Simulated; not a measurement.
An H-capped diamond nanowire along [100], 25 atoms a period besides the caps, stretched and compressed along its axis from its relaxed period of 3.670 Å, atoms relaxed at each length.

All values below come from PBE (plane waves to 420 eV, PAW). Mesh 1×1×10. No spin polarisation. It repeats along c; a and b span vacuum. An idealised model, cut from the bulk lattice. Only distortions within the start's symmetry and period were free. Buckling under compression is shut out by symmetry and the short period. Energies are free energies at a Fermi–Dirac width of 0.02 eV, from the unstrained cell.

```csv
strain (%),energy (meV a period),axial force (nN),PBE gap (eV)
-3.0,___,___,___
-1.5,+71,-4.12,3.34
0.0,0,0.00,3.34
+1.5,+68,+3.95,3.33
+3.0,+270,+7.75,3.32
+6.0,___,___,___
```

### Question
Complete the blanks.

### Answer

- +6.0, energy (meV a period): +1052
- +6.0, axial force (nN): +14.90
- +6.0, PBE gap (eV): 3.30
- -3.0, energy (meV a period): +285
- -3.0, axial force (nN): -8.39
- -3.0, PBE gap (eV): 3.35
